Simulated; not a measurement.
Consider this model of amorphous Ta24B8O16. The frame is taken from the quench, at a set temperature of 300 K (mean kinetic temperature of the stretch 332 K), run with the CHGNet potential and a short-range wall. O atoms were pushed apart under 1.9 Å during the dynamics, to hinder bonds among them. The volume is set by the preparation, not predicted. It is a model cell: composition and starting density were chosen by hand, and all elements were melted together. Formal charges leave 112 electrons over. Levels lie close to the Fermi energy in this frame, and no moments were tried. The stretch lasted under a few ps.

```xyz
48
Lattice="8.3039 0.0000 0.0000 0.0000 8.3039 0.0000 0.0000 0.0000 8.3039" Properties=species:S:1:pos:R:3 pbc="T T T"
Ta     6.8777     4.4411     4.4022
Ta     4.1794     4.6116     4.4297
Ta     2.0114     0.5744     1.5916
Ta     1.4970     3.8918     5.2105
Ta     3.0730     6.4063     6.4913
Ta     5.9502     4.7037     7.1417
Ta     0.7106     1.2425     4.2301
Ta     5.1517     7.2392     4.6295
Ta     0.7702     4.9389     7.9706
Ta     3.3029     3.6589     7.1156
Ta     1.7058     1.4482     7.0947
Ta     4.9674     0.3137     1.3509
Ta     2.4462     7.0841     3.6465
Ta     0.3069     7.4934     5.8667
Ta     7.7732     6.9451     2.8586
Ta     5.9255     1.7683     3.9285
Ta     3.9797     3.0183     1.7748
Ta     7.6125     7.7770     0.1399
Ta     1.3715     4.6682     2.5316
Ta     7.3222     2.3800     6.3305
Ta     3.2737     6.0003     0.8697
Ta     3.2621     1.7484     4.3043
Ta     8.0890     2.4992     1.3535
Ta     4.6031     0.8069     6.6212
B      1.1815     6.6036     1.3763
B      2.5361     0.0994     5.4690
B      1.8312     2.5400     2.6930
B      1.9424     2.9152     0.7481
B      1.5759     7.3226     8.0885
B      3.3580     1.5574     0.1161
B      3.2315     8.1202     8.1303
B      5.1419     2.9576     5.6968
O      3.6086     4.8832     2.5163
O      7.2747     6.4488     4.8156
O      6.2045     6.8831     1.1836
O      1.1809     5.6690     5.9185
O      6.3459     8.2764     3.2552
O      5.9474     2.1410     1.5982
O      5.1838     6.6355     6.6554
O      8.2689     0.5611     1.9371
O      7.3963     1.4036     8.1646
O      6.5226     0.1243     5.8878
O      7.4490     5.0156     2.4323
O      7.4918     2.7185     3.2663
O      4.1794     7.2395     2.6790
O      7.4427     6.0905     7.2256
O      4.7782     4.5094     0.4528
O      7.2414     3.9432     0.1405
```

Method: PBE, scalar-relativistic without spin-orbit coupling (plane waves to 420 eV, PAW). Sampling: one k-point at (1/4, 1/4, 1/4); Fermi-Dirac width 0.1 eV; no spin polarisation. One k-point is coarse where levels lie close to the Fermi energy, as here: forces can move by some tenths of an eV/Å on a denser mesh.

Q: What static pressure (without the ions' kinetic part) does the frame have on this sampling and cutoff?

A: 14.91 GPa

Q: Which atoms bear the largest forces, and how large is the r.m.s. force component?

A: Ta10 (2.92 eV/Å along [0.61, -0.66, 0.44]), Ta6 (2.88 eV/Å along [-0.33, 0.94, -0.07]), Ta11 (2.84 eV/Å along [-0.90, -0.26, -0.36]), Ta7 (2.76 eV/Å along [-0.68, 0.47, -0.56]), O41 (2.69 eV/Å along [0.03, 0.13, -0.99]), O38 (2.50 eV/Å along [-0.86, -0.25, 0.44]), O42 (2.50 eV/Å along [-0.06, 0.98, 0.19]), Ta22 (2.38 eV/Å along [0.83, 0.55, 0.09]). The r.m.s. component is 0.99 eV/Å.
